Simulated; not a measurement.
A geometry from early in the relaxation of the (110) surface of silicon, Ge on one of 2 atoms of the third shell, H on every dangling bond (bottom of the slab: built like the top, H on every dangling bond, free).

```yaml
crystal:
  lattice:
    - [3.86787, 0.00000, 0.00000]
    - [0.00000, 5.47000, 0.00000]
    - [0.00000, 0.00000, 32.00000]
  atoms:
    - { symbol: Si, position: [0.00000, 0.00000, 0.28847] }
    - { symbol: Si, position: [0.50000, 0.75000, 0.28847] }
    - { symbol: Si, position: [0.50000, 0.50000, 0.34891] }
    - { symbol: Si, position: [0.00000, 0.25000, 0.34891] }
    - { symbol: Si, position: [0.00000, 0.00000, 0.40935] }
    - { symbol: Si, position: [0.50000, 0.75000, 0.40935] }
    - { symbol: Si, position: [0.50000, 0.50000, 0.46978] }
    - { symbol: Si, position: [0.00000, 0.25000, 0.46978] }
    - { symbol: Si, position: [0.00000, 0.00000, 0.53022] }
    - { symbol: Si, position: [0.50000, 0.75000, 0.53022] }
    - { symbol: Ge, position: [0.50000, 0.50000, 0.59065] }
    - { symbol: Si, position: [0.00000, 0.25000, 0.59065] }
    - { symbol: Si, position: [0.00000, 0.00000, 0.65109] }
    - { symbol: Si, position: [0.50000, 0.75000, 0.65109] }
    - { symbol: Si, position: [0.50000, 0.50000, 0.71152] }
    - { symbol: Si, position: [0.00000, 0.25000, 0.71152] }
    - { symbol: H, position: [0.00000, 0.15621, 0.25071] }
    - { symbol: H, position: [0.50000, 0.59379, 0.25071] }
    - { symbol: H, position: [0.50000, 0.65621, 0.74929] }
    - { symbol: H, position: [0.00000, 0.09379, 0.74929] }
```

Slab: 20 atoms, 16.0 Å thick at the start with caps and adatoms; k 7x5x1, smearing 0.025 eV, dipole-corrected; one frame; start symmetry kept, larger cells not searched; no spin, no spin-orbit, no U.

Question: Which of the free atoms feel forces over three tenths of the largest with PBE, and what are they? Held atoms (counted from 1): 7, 8, 9, 10.

Answer: 

| atom | Fx (eV/Å) | Fy | Fz |
|---|---|---|---|
| Si1 | 0.00 | -0.42 | 0.39 |
| Si16 | 0.00 | 0.43 | -0.39 |
| Si2 | 0.00 | 0.42 | 0.39 |
| Si15 | 0.00 | -0.42 | -0.39 |
| Si12 | 0.00 | -0.55 | 0.02 |
| Si14 | 0.00 | 0.26 | 0.43 |
| H17 | 0.00 | 0.24 | -0.32 |
| H18 | 0.00 | -0.24 | -0.32 |
| H19 | 0.00 | 0.24 | 0.32 |
| H20 | 0.00 | -0.24 | 0.32 |
